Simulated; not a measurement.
```xyz
24
Lattice="4.3658 0.0000 0.0000 -2.1829 3.7809 0.0000 0.0000 0.0000 41.8563" Properties=species:S:1:pos:R:3 pbc="T T T"
In     0.0000     2.5206    -0.0565
P      0.0000     2.5206     2.5382
In     2.1829     1.2603     3.3332
P      2.1829     1.2603     5.9302
In     0.0000     2.5206     6.7232
P      0.0000     2.5206     9.3210
In     2.1829     1.2603    10.1134
P      2.1829     1.2603    12.7118
In     0.0000     2.5206    13.5035
P      0.0000     2.5206    16.1025
In     2.1829     1.2603    16.8934
P      2.1829     1.2603    19.4942
In     0.0000     2.5206    20.2812
As     0.0000     2.5206    22.9703
In     2.1829     1.2603    23.8671
As     2.1829     1.2603    26.5537
In     0.0000     2.5206    27.4532
As     0.0000     2.5206    30.1390
In     2.1829     1.2603    31.0401
As     2.1829     1.2603    33.7250
In     0.0000     2.5206    34.6272
As     0.0000     2.5206    37.3110
In     2.1829     1.2603    38.2135
As     2.1829     1.2603    40.8952
```

Calculation: PBE (plane waves to 420 eV, PAW). No spin–orbit coupling; PBE gaps are too small against experiment. Its k-point mesh 9×9×1, Fermi–Dirac width 0.01 eV.

### Question
This cell holds two materials in layers. Name them, and give its gap.

### Answer
A (0001) superlattice of 6 layers of InP and 6 of InAs (both in the wurtzite type), in-plane lattice that of InAs; the cell holds In12P6As6 (InP and InAs held in this type, which need not be the stable form).
- strain of bulk InP held on this lattice, in plane and along the normal: +3.78 %, then -1.80 %
- PBE gap of the superlattice over the mesh and listed points off it: under 0.05 eV
